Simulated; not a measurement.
A periodic model of amorphous Al48O36N24: The frame is taken from the quench, at a set temperature of 300 K (mean kinetic temperature of the stretch 338 K), run with the CHGNet potential and a short-range wall. O and N atoms were pushed apart under 1.9 Å during the dynamics, to hinder bonds among them. The volume is set by the preparation, not predicted. It is a model cell: composition and starting density were chosen by hand, and all elements were melted together. The stretch lasted under a few ps.

```yaml
crystal:
  lattice:
    - [10.50681, 0.00000, 0.00000]
    - [0.00000, 10.50681, 0.00000]
    - [0.00000, 0.00000, 10.50681]
  atoms:
    - { symbol: Al, position: [0.10577, 0.91947, 0.57507] }
    - { symbol: Al, position: [0.32249, 0.37786, 0.18519] }
    - { symbol: Al, position: [0.80795, 0.06932, 0.20859] }
    - { symbol: Al, position: [0.28988, 0.75445, 0.72718] }
    - { symbol: Al, position: [0.60900, 0.40891, 0.69363] }
    - { symbol: Al, position: [0.04438, 0.81955, 0.82395] }
    - { symbol: Al, position: [0.71475, 0.80352, 0.19913] }
    - { symbol: Al, position: [0.55290, 0.57846, 0.05677] }
    - { symbol: Al, position: [0.90954, 0.95657, 0.97615] }
    - { symbol: Al, position: [0.60933, 0.23721, 0.22984] }
    - { symbol: Al, position: [0.47692, 0.81834, 0.88957] }
    - { symbol: Al, position: [0.11922, 0.21407, 0.41399] }
    - { symbol: Al, position: [0.63126, 0.31611, 0.96488] }
    - { symbol: Al, position: [0.88194, 0.16824, 0.48628] }
    - { symbol: Al, position: [0.52952, 0.45048, 0.44028] }
    - { symbol: Al, position: [0.66288, 0.04573, 0.98822] }
    - { symbol: Al, position: [0.88792, 0.21935, 0.01162] }
    - { symbol: Al, position: [0.28517, 0.60679, 0.99505] }
    - { symbol: Al, position: [0.04583, 0.65422, 0.54341] }
    - { symbol: Al, position: [0.72665, 0.49888, 0.21688] }
    - { symbol: Al, position: [0.42498, 0.93328, 0.58040] }
    - { symbol: Al, position: [0.13981, 0.34861, 0.94245] }
    - { symbol: Al, position: [0.04981, 0.13334, 0.76501] }
    - { symbol: Al, position: [0.54706, 0.70676, 0.60159] }
    - { symbol: Al, position: [0.25576, 0.43943, 0.44454] }
    - { symbol: Al, position: [0.98864, 0.38990, 0.57842] }
    - { symbol: Al, position: [0.32988, 0.70495, 0.47804] }
    - { symbol: Al, position: [0.76566, 0.59918, 0.61188] }
    - { symbol: Al, position: [0.38814, 0.37756, 0.90292] }
    - { symbol: Al, position: [0.37207, 0.14806, 0.04568] }
    - { symbol: Al, position: [0.97830, 0.60996, 0.13282] }
    - { symbol: Al, position: [0.24829, 0.59516, 0.24814] }
    - { symbol: Al, position: [0.22742, 0.85147, 0.07643] }
    - { symbol: Al, position: [0.24203, 0.94799, 0.38935] }
    - { symbol: Al, position: [0.49238, 0.73662, 0.27551] }
    - { symbol: Al, position: [0.03819, 0.78694, 0.31416] }
    - { symbol: Al, position: [0.80007, 0.18364, 0.75753] }
    - { symbol: Al, position: [0.88036, 0.46138, 0.87292] }
    - { symbol: Al, position: [0.10973, 0.05561, 0.17527] }
    - { symbol: Al, position: [0.63539, 0.16558, 0.50519] }
    - { symbol: Al, position: [0.38209, 0.17855, 0.55137] }
    - { symbol: Al, position: [0.58198, 0.95667, 0.37860] }
    - { symbol: Al, position: [0.77191, 0.69834, 0.88844] }
    - { symbol: Al, position: [0.74944, 0.91155, 0.71396] }
    - { symbol: Al, position: [0.02560, 0.36508, 0.24266] }
    - { symbol: Al, position: [0.16091, 0.53774, 0.72997] }
    - { symbol: Al, position: [0.49784, 0.09083, 0.81333] }
    - { symbol: Al, position: [0.85387, 0.90343, 0.46022] }
    - { symbol: O, position: [0.88454, 0.60890, 0.99010] }
    - { symbol: O, position: [0.95561, 0.08335, 0.10976] }
    - { symbol: O, position: [0.72635, 0.85414, 0.36471] }
    - { symbol: O, position: [0.89995, 0.04865, 0.35933] }
    - { symbol: O, position: [0.12233, 0.20063, 0.24710] }
    - { symbol: O, position: [0.15395, 0.66731, 0.37597] }
    - { symbol: O, position: [0.37665, 0.04992, 0.42071] }
    - { symbol: O, position: [0.25421, 0.02652, 0.06797] }
    - { symbol: O, position: [0.07185, 0.86824, 0.98290] }
    - { symbol: O, position: [0.13466, 0.48512, 0.56081] }
    - { symbol: O, position: [0.00387, 0.44216, 0.75525] }
    - { symbol: O, position: [0.61008, 0.70627, 0.94705] }
    - { symbol: O, position: [0.91331, 0.55622, 0.53904] }
    - { symbol: O, position: [0.54093, 0.88978, 0.22452] }
    - { symbol: O, position: [0.58673, 0.01136, 0.54806] }
    - { symbol: O, position: [0.90484, 0.73757, 0.22159] }
    - { symbol: O, position: [0.71050, 0.77588, 0.62455] }
    - { symbol: O, position: [0.75588, 0.24469, 0.58612] }
    - { symbol: O, position: [0.34215, 0.73934, 0.19169] }
    - { symbol: O, position: [0.62545, 0.38929, 0.30904] }
    - { symbol: O, position: [0.89627, 0.48935, 0.23652] }
    - { symbol: O, position: [0.26255, 0.27895, 0.48427] }
    - { symbol: O, position: [0.79112, 0.57745, 0.77878] }
    - { symbol: O, position: [0.32430, 0.61225, 0.63660] }
    - { symbol: O, position: [0.49760, 0.97335, 0.95758] }
    - { symbol: O, position: [0.10088, 0.95868, 0.74003] }
    - { symbol: O, position: [0.97391, 0.21086, 0.64122] }
    - { symbol: O, position: [0.66869, 0.45512, 0.05323] }
    - { symbol: O, position: [0.43901, 0.23609, 0.19186] }
    - { symbol: O, position: [0.51731, 0.44873, 0.82660] }
    - { symbol: O, position: [0.38882, 0.07286, 0.68151] }
    - { symbol: O, position: [0.26684, 0.29110, 0.04792] }
    - { symbol: O, position: [0.16682, 0.24187, 0.81590] }
    - { symbol: O, position: [0.12916, 0.05542, 0.47413] }
    - { symbol: O, position: [0.14575, 0.64175, 0.10788] }
    - { symbol: O, position: [0.83803, 0.00866, 0.59978] }
    - { symbol: N, position: [0.14717, 0.90524, 0.24259] }
    - { symbol: N, position: [0.98636, 0.36158, 0.03547] }
    - { symbol: N, position: [0.71537, 0.20200, 0.08286] }
    - { symbol: N, position: [0.18255, 0.43514, 0.27521] }
    - { symbol: N, position: [0.67165, 0.11428, 0.33487] }
    - { symbol: N, position: [0.75447, 0.34142, 0.82812] }
    - { symbol: N, position: [0.51384, 0.29401, 0.55710] }
    - { symbol: N, position: [0.62502, 0.64524, 0.20949] }
    - { symbol: N, position: [0.76019, 0.93254, 0.08666] }
    - { symbol: N, position: [0.66972, 0.05321, 0.80706] }
    - { symbol: N, position: [0.38671, 0.54464, 0.38861] }
    - { symbol: N, position: [0.39512, 0.50782, 0.08391] }
    - { symbol: N, position: [0.99229, 0.81468, 0.49051] }
    - { symbol: N, position: [0.86246, 0.84166, 0.83840] }
    - { symbol: N, position: [0.48821, 0.78772, 0.44715] }
    - { symbol: N, position: [0.30905, 0.76410, 0.91993] }
    - { symbol: N, position: [0.11174, 0.70782, 0.71066] }
    - { symbol: N, position: [0.47899, 0.21927, 0.92032] }
    - { symbol: N, position: [0.23919, 0.48110, 0.88508] }
    - { symbol: N, position: [0.26263, 0.85226, 0.54524] }
    - { symbol: N, position: [0.61426, 0.53868, 0.56537] }
    - { symbol: N, position: [0.91623, 0.11225, 0.87231] }
    - { symbol: N, position: [0.46972, 0.82390, 0.71032] }
    - { symbol: N, position: [0.97181, 0.31359, 0.41319] }
```

Calculation: PBE, scalar-relativistic without spin-orbit coupling (plane waves to 420 eV, PAW). Sampling: the zone centre alone; Fermi-Dirac width 0.02 eV; no spin polarisation.

Task: What static pressure (without the ions' kinetic part) does the frame have on this sampling and cutoff?

Result: 26.0 kbar

Task: Which atoms bear the largest forces, and how large is the r.m.s. force component?

Result: Al28 (2.93 eV/Å along [0.77, 0.62, 0.16]), Al2 (2.84 eV/Å along [0.43, -0.71, -0.55]), Al23 (2.76 eV/Å along [0.80, -0.29, 0.53]), Al31 (2.59 eV/Å along [-0.78, -0.17, -0.60]), Al13 (2.51 eV/Å along [0.46, 0.19, -0.87]), O65 (2.40 eV/Å along [0.07, -0.97, -0.24]), N107 (2.38 eV/Å along [-0.28, -0.45, 0.85]), Al44 (2.36 eV/Å along [0.31, 0.86, 0.40]). The r.m.s. component is 0.82 eV/Å.
